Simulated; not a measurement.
A set of related cells and their band gap.

Cell A: C (sp3 polytype, P6₃/mmc), 12 atoms in the cell; this is a structure built by hand that this text hasn't matched to a measured one, k-point mesh 18×18×4 on the run's own vectors.
```
C
1.0
    2.52047     0.00000     0.00000
   -1.26023     2.18279     0.00000
    0.00000     0.00000    12.42897
C
12
Direct
  0.00000   0.00000   0.81314
  0.33333   0.66667   0.85491
  0.33333   0.66667   0.97923
  0.66667   0.33333   0.02077
  0.66667   0.33333   0.14509
  0.00000   0.00000   0.18686
  0.00000   0.00000   0.31314
  0.66667   0.33333   0.35491
  0.66667   0.33333   0.47923
  0.33333   0.66667   0.52077
  0.33333   0.66667   0.64509
  0.00000   0.00000   0.68686
```

Cell B: C (sp3 polytype, P6₃/mmc), 24 atoms in the cell; this is a structure built by hand that this text hasn't matched to a measured one, k-point mesh 15×15×2 on the run's own vectors.
```
CELL_PARAMETERS angstrom
      2.52299     0.00000     0.00000
     -1.26149     2.18497     0.00000
      0.00000     0.00000    24.80151
ATOMIC_POSITIONS crystal
  C  0.00000 0.00000 0.78165
  C  0.33333 0.66667 0.80257
  C  0.33333 0.66667 0.86488
  C  0.66667 0.33333 0.88568
  C  0.66667 0.33333 0.94803
  C  0.00000 0.00000 0.96882
  C  0.00000 0.00000 0.03118
  C  0.33333 0.66667 0.05197
  C  0.33333 0.66667 0.11432
  C  0.66667 0.33333 0.13512
  C  0.66667 0.33333 0.19743
  C  0.00000 0.00000 0.21835
  C  0.00000 0.00000 0.28165
  C  0.66667 0.33333 0.30257
  C  0.66667 0.33333 0.36488
  C  0.33333 0.66667 0.38568
  C  0.33333 0.66667 0.44803
  C  0.00000 0.00000 0.46882
  C  0.00000 0.00000 0.53118
  C  0.66667 0.33333 0.55197
  C  0.66667 0.33333 0.61432
  C  0.33333 0.66667 0.63512
  C  0.33333 0.66667 0.69743
  C  0.00000 0.00000 0.71835
```

Cell C: C (sp3 polytype, P6₃/mmc), 36 atoms in the cell; this is a structure built by hand that this text hasn't matched to a measured one, k-point mesh 15×15×1 on the run's own vectors.
```yaml
crystal:
  lattice:
    - [2.52383, 0.00000, 0.00000]
    - [-1.26191, 2.18570, 0.00000]
    - [0.00000, 0.00000, 37.17329]
  atoms:
    - { symbol: C, position: [0.00000, 0.00000, 0.77111] }
    - { symbol: C, position: [0.33333, 0.66667, 0.78507] }
    - { symbol: C, position: [0.33333, 0.66667, 0.82664] }
    - { symbol: C, position: [0.66667, 0.33333, 0.84052] }
    - { symbol: C, position: [0.66667, 0.33333, 0.88212] }
    - { symbol: C, position: [0.00000, 0.00000, 0.89599] }
    - { symbol: C, position: [0.00000, 0.00000, 0.93759] }
    - { symbol: C, position: [0.33333, 0.66667, 0.95146] }
    - { symbol: C, position: [0.33333, 0.66667, 0.99306] }
    - { symbol: C, position: [0.66667, 0.33333, 0.00694] }
    - { symbol: C, position: [0.66667, 0.33333, 0.04854] }
    - { symbol: C, position: [0.00000, 0.00000, 0.06241] }
    - { symbol: C, position: [0.00000, 0.00000, 0.10401] }
    - { symbol: C, position: [0.33333, 0.66667, 0.11788] }
    - { symbol: C, position: [0.33333, 0.66667, 0.15948] }
    - { symbol: C, position: [0.66667, 0.33333, 0.17336] }
    - { symbol: C, position: [0.66667, 0.33333, 0.21493] }
    - { symbol: C, position: [0.00000, 0.00000, 0.22889] }
    - { symbol: C, position: [0.00000, 0.00000, 0.27111] }
    - { symbol: C, position: [0.66667, 0.33333, 0.28507] }
    - { symbol: C, position: [0.66667, 0.33333, 0.32664] }
    - { symbol: C, position: [0.33333, 0.66667, 0.34052] }
    - { symbol: C, position: [0.33333, 0.66667, 0.38212] }
    - { symbol: C, position: [0.00000, 0.00000, 0.39599] }
    - { symbol: C, position: [0.00000, 0.00000, 0.43759] }
    - { symbol: C, position: [0.66667, 0.33333, 0.45146] }
    - { symbol: C, position: [0.66667, 0.33333, 0.49306] }
    - { symbol: C, position: [0.33333, 0.66667, 0.50694] }
    - { symbol: C, position: [0.33333, 0.66667, 0.54854] }
    - { symbol: C, position: [0.00000, 0.00000, 0.56241] }
    - { symbol: C, position: [0.00000, 0.00000, 0.60401] }
    - { symbol: C, position: [0.66667, 0.33333, 0.61788] }
    - { symbol: C, position: [0.66667, 0.33333, 0.65948] }
    - { symbol: C, position: [0.33333, 0.66667, 0.67336] }
    - { symbol: C, position: [0.33333, 0.66667, 0.71493] }
    - { symbol: C, position: [0.00000, 0.00000, 0.72889] }
```

All numbers come from an electronic-structure code, plane waves with PAW, the program's default PAW set, cutoff 420 eV, 500 eV for r2SCAN. The structures are at rest with PBE; other levels are single points on them. HSE06 runs on coarser k-point meshes, which give the PBE gaps of the finer ones within 0.03 eV. Neutral cells; Fermi-Dirac smearing of at most 0.05 eV in the solids, energies taken to zero width. The lattices are those relaxed with PBE, so at other levels the solids can be strained, which adds to the spread. Larger cells are relaxed from a start prepared with the learned potential CHGNet, on a coarser mesh till forces fall under 0.03 eV/Å, which some starts already meet. Cells are local rest points, mostly with their start's symmetry. A dispersion term ran beside these levels; it doesn't touch the electrons. Gaps are highest filled to lowest empty Kohn-Sham level on the run's k-point mesh, states of defects and surfaces included; edges off the mesh make the true gap smaller, and under 0.08 eV counts as none; a gap is called direct where the least direct separation is within 0.02 eV of it.

Task: Predict the band gap (eV) of each cell with PBE.

Result: 
| system | PBE |
|---|---|
| A | 4.43 (indirect) |
| B | 4.31 |
| C | 4.24 |

With PBE the value is lowest for C and highest for A.

Task: How do the other levels compare?

Result: 
| cell | r2SCAN | HSE06 |
|---|---|---|
| A | 4.64 (indirect) | 5.61 |
| B | 4.53 | 5.48 |
| C | 4.46 | 5.41 |

With r2SCAN the value is lowest for C and highest for A. With HSE06 the value is lowest for C and highest for A.
